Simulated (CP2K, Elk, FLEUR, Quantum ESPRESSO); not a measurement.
## One structure in several programs: BaEuS2 (P4/mmm, 4 atoms in the cell)

Self-consistent single point, at a second geometry (lattice scaled by 0.98). First geometry:

```
BaEuS2
1.0
    4.42200     0.00000     0.00000
    0.00000     4.42200     0.00000
    0.00000     0.00000     6.25521
Ba Eu S
1 1 2
Direct
  0.00000   0.00000   0.00000
  0.50000   0.50000   0.50000
  0.00000   0.00000   0.50000
  0.50000   0.50000   0.00000
```
Moments meant for the start (each program seeds them in its own way; μB, in the order of the atoms Ba Eu S S): 0.0 7.0 0.0 0.0.

Shared settings, as Quantum ESPRESSO writes them: occupations = smearing; smearing = gauss; degauss = 0.0036749 Ry; nspin = 2; K_POINTS = automatic 5 5 4 0 0 0. Potentials and cutoffs stand in the table.

```json
[
 {"code": "Quantum ESPRESSO", "model": "LDA (PZ), SSSP 1.1.2 efficiency (PBE) pseudopotentials", "ΔF from the first geometry (meV/atom)": "-45.4", "size of the net moment (μB/atom)": "1.74", "cutoff": "50 Ry"},
 {"code": "Elk", "model": "LDA (PW92), all-electron FP-LAPW, Elk's shipped species files, default APW+lo basis", "ΔF from the first geometry (meV/atom)": "–", "size of the net moment (μB/atom)": "1.75", "cutoff": "default"},
 {"code": "CP2K", "model": "LDA (Pade form), GPW, DZVP-MOLOPT-SR-GTH basis, GTH-PADE potentials (GTH_POTENTIALS)", "ΔF from the first geometry (meV/atom)": "-25.4", "size of the net moment (μB/atom)": "1.75", "cutoff": "grid 800 Ry"},
 {"code": "FLEUR", "model": "LDA (Vosko-Wilk-Nusair), all-electron FLAPW (FLEUR), scalar-relativistic valence", "ΔF from the first geometry (meV/atom)": "–", "size of the net moment (μB/atom)": "1.75", "cutoff": "Kmax 3.8 1/bohr"}
]
```

A dash marks a value that a program does not give, or that is left out as unsure.

On Quantum ESPRESSO's run: spin-orbit coupling is off. With one magnetic atom in the cell only a parallel order is possible. With U or open f shells several self-consistent states can exist. The f electrons are in the valence without U or exact exchange, which can misplace them near the Fermi level. Spin-orbit terms, which matter for f shells, are left out.

The spread over the programs that give each value: ΔF from the first geometry within 20.0 meV/atom; size of the net moment within 0.01 μB/atom.

CP2K uses small atom-centred bases, whose incompleteness enters pressures, forces and empty levels differently from a plane-wave cutoff. Elk and FLEUR treat all electrons, but the usual bases taken here (sphere radii, linearisation, local orbitals, empty states) were not tested for convergence, so the values are no reference for the others. The same LDA comes in different parametrisations, which differ slightly.

The starting cell comes from a database of computed structures (which also holds hypothetical and non-ambient phases and stackings), without a prior relaxation at this level. For this run, on top of that: lattice scaled by 0.98.

Left out of this page: unnamed code (with a known weakness of the program).
